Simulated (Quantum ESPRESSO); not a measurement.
Worked example: self-consistent single point of Ti2H4Pd (I4/mmm, 7 atoms in the cell) in Quantum ESPRESSO

Level of theory: LDA (PZ), GBRV 1.5 ultrasoft (LDA) pseudopotentials (plane waves; Quantum ESPRESSO).

Input as run:

```fortran
&CONTROL
   calculation = 'scf'
   prefix = 'Ti2H4Pd'
   outdir = './out'
   pseudo_dir = './'
   tprnfor = .true.
   tstress = .true.
/
&SYSTEM
   ibrav = 0
   nat = 7
   ntyp = 3
   ecutwfc = 50
   ecutrho = 400
   occupations = 'smearing'
   smearing = 'gaussian'
   degauss = 0.0036749
/
&ELECTRONS
   conv_thr = 1.0e-11
   mixing_beta = 0.4
/
ATOMIC_SPECIES
Ti    47.8670  ti_lda_v1.4.uspp.F.UPF
H      1.0080  h_lda_v1.4.uspp.F.UPF
Pd   106.4200  pd_lda_v1.4.uspp.F.UPF
CELL_PARAMETERS {angstrom}
  -1.469445000     1.469445000     6.609015000
   1.469445000    -1.469445000     6.609015000
   1.469445000     1.469445000    -6.609015000
ATOMIC_POSITIONS {crystal}
Ti    0.345600000    0.345600000    0.000000000
Ti    0.654400000    0.654400000    0.000000000
H     0.867720000    0.867720000    0.000000000
H     0.132280000    0.132280000    0.000000000
H     0.750000000    0.250000000    0.500000000
H     0.250000000    0.750000000    0.500000000
Pd    0.000000000    0.000000000    0.000000000
K_POINTS {automatic}
10 10 10  0 0 0
```

The program printed (abridged):

```
     Message from routine setup:
     using ibrav=0 with symmetry is DISCOURAGED, use correct ibrav instead
     G-vector sticks info
     --------------------
     sticks:   dense  smooth     PW     G-vecs:    dense   smooth      PW
     Sum        3111    1565    585                52023    18473    4275

     bravais-lattice index     =            0
     lattice parameter (alat)  =      13.0921  a.u.
     unit-cell volume          =     385.2122 (a.u.)^3
     number of atoms/cell      =            7
     number of atomic types    =            3
     number of electrons       =        44.00
     number of Kohn-Sham states=           26
     kinetic-energy cutoff     =      50.0000  Ry
     charge density cutoff     =     400.0000  Ry
     scf convergence threshold =      1.0E-11
     mixing beta               =       0.4000
     number of iterations used =            8  plain     mixing
     Exchange-correlation=  SLA  PZ   NOGX NOGC
                           (   1   1   0   0   0   0   0)

     crystal axes: (cart. coord. in units of alat)
               a(1) = (  -0.212101   0.212101   0.953953 )
               a(2) = (   0.212101  -0.212101   0.953953 )
               a(3) = (   0.212101   0.212101  -0.953953 )

     reciprocal axes: (cart. coord. in units 2 pi/alat)
               b(1) = (  0.000000  2.357363  0.524135 )
               b(2) = (  2.357363  0.000000  0.524135 )
               b(3) = (  2.357363  2.357363  0.000000 )

     ./ti_lda_v1.4.uspp.F.UPF
     Pseudo is Ultrasoft + core correction, Zval = 12.0
     Using radial grid of  851 points,  6 beta functions with:
     Q(r) pseudized with  6 coefficients,  rinner =    1.000   1.000   1.000
                                                       1.000   1.000

     ./h_lda_v1.4.uspp.F.UPF
     Pseudo is Ultrasoft, Zval =  1.0
     Using radial grid of  615 points,  2 beta functions with:
     Q(r) pseudized with  8 coefficients,  rinner =    0.700

     ./pd_lda_v1.4.uspp.F.UPF
     Pseudo is Ultrasoft + core correction, Zval = 16.0
     Using radial grid of  887 points,  6 beta functions with:
     Q(r) pseudized with  8 coefficients,  rinner =    1.130   1.130   1.130
                                                       1.130   1.130

     atomic species   valence    mass     pseudopotential
     Ti               12.00    47.86700     Ti( 1.00)
     H                 1.00     1.00800     H ( 1.00)
     Pd               16.00   106.42000     Pd( 1.00)

     16 Sym. Ops., with inversion, found

   Cartesian axes

     site n.     atom                  positions (alat units)
         1        Ti     tau(   1) = (   0.0000000   0.0000000   0.6593722  )
         2        Ti     tau(   2) = (   0.0000000   0.0000000   1.2485335  )
         3        H      tau(   3) = (   0.0000000   0.0000000   1.6555279  )
         4        H      tau(   4) = (   0.0000000   0.0000000   0.2523778  )
         5        H      tau(   5) = (   0.0000000   0.2121014   0.4769764  )
         6        H      tau(   6) = (   0.2121014   0.0000000   0.4769764  )
         7        Pd     tau(   7) = (   0.0000000   0.0000000   0.0000000  )

     number of k points=   102  Gaussian smearing, width (Ry)=  0.0037

     Number of k-points >= 100: set verbosity='high' to print them.

     Dense  grid:    52023 G-vectors     FFT dimensions: (  90,  90,  90)

     Smooth grid:    18473 G-vectors     FFT dimensions: (  60,  60,  60)

     Initial potential from superposition of free atoms

     starting charge      41.4999, renormalised to      44.0000

     negative rho (up, down):  7.724E-02 0.000E+00

     Self-consistent Calculation

     iteration #  1     ecut=    50.00 Ry     beta= 0.40
     Davidson diagonalization with overlap
     ethr =  1.00E-02,  avg # of iterations =  3.2

     negative rho (up, down):  7.071E-02 0.000E+00

     total energy              =    -409.97245453 Ry
     estimated scf accuracy    <      60.59890259 Ry

     iteration #  2     ecut=    50.00 Ry     beta= 0.40
     Davidson diagonalization with overlap
     ethr =  1.00E-02,  avg # of iterations =  7.4

     negative rho (up, down):  7.494E-02 0.000E+00

     total energy              =    -437.97267755 Ry
     estimated scf accuracy    <     119.91349838 Ry

     iteration #  3     ecut=    50.00 Ry     beta= 0.40
     Davidson diagonalization with overlap
     ethr =  1.00E-02,  avg # of iterations =  6.0

     negative rho (up, down):  7.673E-02 0.000E+00

     total energy              =    -442.85780621 Ry
     estimated scf accuracy    <      14.67197953 Ry

   [... 22 blocks of this kind left out ...]

     iteration # 26     ecut=    50.00 Ry     beta= 0.40
     Davidson diagonalization with overlap
     ethr =  3.99E-13,  avg # of iterations =  2.9

     negative rho (up, down):  7.630E-02 0.000E+00

     total energy              =    -442.11519311 Ry
     estimated scf accuracy    <          8.4E-11 Ry

     iteration # 27     ecut=    50.00 Ry     beta= 0.40
     Davidson diagonalization with overlap
     ethr =  1.91E-13,  avg # of iterations =  4.1

     negative rho (up, down):  7.630E-02 0.000E+00

     End of self-consistent calculation

     Number of k-points >= 100: set verbosity='high' to print the bands.

     the Fermi energy is    14.1466 ev

!    total energy              =    -442.11519311 Ry
     estimated scf accuracy    <          6.7E-12 Ry
     smearing contrib. (-TS)   =      -0.00025480 Ry
     internal energy E=F+TS    =    -442.11493831 Ry

     The total energy is F=E-TS. E is the sum of the following terms:
     one-electron contribution =    -146.24801093 Ry
     hartree contribution      =      94.55892243 Ry
     xc contribution           =     -69.83657891 Ry
     ewald contribution        =    -320.58927089 Ry

     convergence has been achieved in  27 iterations

     negative rho (up, down):  7.630E-02 0.000E+00

     Forces acting on atoms (cartesian axes, Ry/au):

     atom    1 type  1   force =     0.00000000    0.00000000    0.00384929
     atom    2 type  1   force =     0.00000000    0.00000000   -0.00384929
     atom    3 type  2   force =     0.00000000    0.00000000    0.00620521
     atom    4 type  2   force =     0.00000000    0.00000000   -0.00620521
     atom    5 type  2   force =    -0.00000000   -0.00000000    0.00000000
     atom    6 type  2   force =     0.00000000    0.00000000    0.00000000
     atom    7 type  3   force =     0.00000000    0.00000000    0.00000000

     Total force =     0.010327     Total SCF correction =     0.000002

     negative rho (up, down):  7.630E-02 0.000E+00
          total   stress  (Ry/bohr**3)                   (kbar)     P=      -95.38
  -0.00062848   0.00000000   0.00000000          -92.45        0.00        0.00
   0.00000000  -0.00062848   0.00000000            0.00      -92.45        0.00
   0.00000000   0.00000000  -0.00068820            0.00        0.00     -101.24

   JOB DONE.
```

The run converged in 27 iterations.

The starting cell comes from a database of computed structures (which also holds hypothetical and non-ambient phases and stackings), without a prior relaxation at this level. Spin polarisation is off. With a pressure of about -10 GPa the cell is away from its equilibrium volume at this level.

Cost on one core of a shared machine: roughly 20 min.
